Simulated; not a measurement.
Cells marked so need not be the phases stable at ambient conditions, and some may be hypothetical.

 Where the default PAW files enter, the runs use the earlier of the program's two default sets.

The gap is the functional's own, uncorrected, and κ follows it; spin-orbit coupling is left out. Mid-gap values are interpolated between the computed energies.

A. LaOF (R-3m, not sure to be the ambient phase, 6 atoms a cell, 15.9 Å³ an atom), along the normal of (110)
B. AlP (F-43m, zinc blende, 2 atoms a cell, 20.5 Å³ an atom), along the normal of (110)
C. WS2 (P6_3/mmc, 6 atoms a cell, 17.4 Å³ an atom, 2 GPa at this level), along the normal of (001)

Task: Rank these by mid-gap decay constant of the slowest evanescent state (highest first), as the program with r2SCAN gives it.

Result: A (0.49 1/Å), C (0.21 1/Å), B (0.17 1/Å)
